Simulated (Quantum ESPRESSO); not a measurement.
Quantum ESPRESSO 7.5, DFT, PBE, plane waves, SSSP 1.1.2 efficiency PBE: Cu(111) slab of 7 layers, 1x1, atoms displaced (Cu7), unrelaxed, 7 atoms. Basis and mesh were picked for this test and aren't claimed converged.

```json
{
  "cell": "2.56, 2.56, 21.52 Å; 90, 90, 60°",
  "distance_to_the_nearest_atom": "2.41 to 2.56 Å",
  "task": "scf",
  "k mesh": "6×6×1",
  "ecutwfc": "45 Ry",
  "ecutrho": "360 Ry",
  "occupations": "smearing",
  "smearing": "mv",
  "degauss": "0.02 Ry",
  "conv_thr": "7e-09 Ry",
  "tprnfor": "true",
  "tstress": "false",
  "k-point pools (-nk)": "8",
  "diagonalization": "david (default)",
  "k-points computed": "20",
  "bands": "80",
  "electrons": "133",
  "G-vectors of the density": "95075",
  "FFT grid": "30×30×250"
}
```

Settings of this run: mixing_mode = plain, mixing_beta = 0.7, mixing_ndim = 8; 8 ranks.

```tsv
SCF iteration	band solver's avg # of iterations (first pass)	estimated scf accuracy (Ry)
1	6.0	54.06670005
2	12.9	1515.66534815
3	7.5	570.93858017
4	6.6	837.55100316
5	8.6	1852.25637507
6	6.2	39.47791321
7	2.1	19.33017441
8	1.0	12.48591239
9	1.0	7.09320407
10	1.2	6.21226715
11	5.2	86.18415765
12	4.2	1.76131383
13	4.8	1.65617455
14	2.0	1.32671906
…	…	…
21	4.8	1.10878431
22	2.0	0.08482591
23	2.6	0.00747835
24	6.6	0.00357242
25	2.6	0.00490324
26	5.1	0.05178094
27	4.7	0.01715190
28	2.6	0.00038253
…	…	…
34	1.9	0.00000210
35	1.0	0.00000071
36	1.0	0.00000205
37	1.0	0.00000136
38	1.0	0.00000020
39	1.1	0.00000023
40	1.0	0.00000005
41	1.0	5.4E-09
```

It converged after 41 SCF iterations.

### Question
The cycle is slow. Which setting should be changed?

### Answer
Several could match; the one computed here: mixing_mode = local-TF (18 SCF iterations), all else kept. The other changes of this size gave: mixing_beta = 0.1 (28); mixing_beta = 0.2 (30); mixing_beta = 0.4 (33); mixing_mode = TF (33); mixing_beta = 1 (78). The first change moves the result by: energy equal as printed, forces (largest component) 4.0 meV/Å. Counts are of single runs.
